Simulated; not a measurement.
Take Ru in the hcp (Mg type) structure (space group P6_3/mmc, No. 194; a = 2.722 Å, c = 4.294 Å; relaxed with 0.1 eV smearing) as the base. Axes: x lies along a and z along c of the hexagonal cell.

(Cell as relaxed with PBE.)

Levels (PAW, earlier PAW set): PBE (420 eV, no spin-orbit coupling); r2SCAN (500 eV, no spin-orbit coupling).

Each level relaxes its own structure.

```json
[
 {"base": "volume per atom", "PBE": "13.77 Å³", "r2SCAN": "13.52 Å³"},
 {"base": "lattice parameter a", "PBE": "2.722 Å", "r2SCAN": "2.706 Å"},
 {"base": "band gap", "PBE": "zero", "r2SCAN": "zero"}
]
```

Perturbation: the cell is compressed by 5.91 % along y with no lateral relaxation; the atoms relax in the strained cell.

| quantity | PBE | r2SCAN |
|---|---|---|
| pressure (mean of the normal stresses, compression positive) | 22.8 GPa | ? |
| energy relative to the base (free energy F) | +100 meV/atom | ? |

Task: Predict the r2SCAN column.

Result: 
- pressure (mean of the normal stresses, compression positive), r2SCAN: 24.6 GPa
- energy relative to the base (free energy F), r2SCAN: +105 meV/atom

PBE's pressure lies 1.8 GPa below r2SCAN's; PBE's energy relative to the base lies 5.2 meV/atom below r2SCAN's. Neither level is exact; r2SCAN is the comparison here, not a measurement.

Stability against distortions was not tested. The final runs are not spin-polarised.
